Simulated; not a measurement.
Faces of bulk 2H MoSe2 in 1x1 cells, as slabs relaxed from ideal cuts; for each face the lowest of the symmetric, stoichiometric cuts and spin starts that were computed. The slabs keep the symmetry of their cuts; real faces may buckle, or reconstruct in larger cells. No spin-orbit coupling, no Hubbard U.

All values below come from PBE with D3(BJ) dispersion (plane waves to 420 eV, PAW).

| face | cell area (Å²) | outermost plane spacing of the ideal cut (Å) | γ unrelaxed (J/m²) | γ relaxed (J/m²) | ionisation potential, top face (eV) |
|---|---|---|---|---|---|
| (0001) | 9.30 | 1.67 | 0.30 | … | – |
| (10-10) | 41.72 | 0.95 | 1.92 | 1.86 | 4.92 |
| (10-11) (Se ended outermost) | 42.74 | 0.56 | 1.91 | … | 4.67 |
| (11-20) | 72.26 | 1.64 | 2.15 | 1.98 | 4.68 |
| (11-21) | 72.86 | 0.21 | 2.13 | 1.97 | 4.61 |

**Question.** Complete the blanks.

**Answer.** 
- (0001), γ relaxed (J/m²): 0.30
- (10-11) (Se ended outermost), γ relaxed (J/m²): 1.84
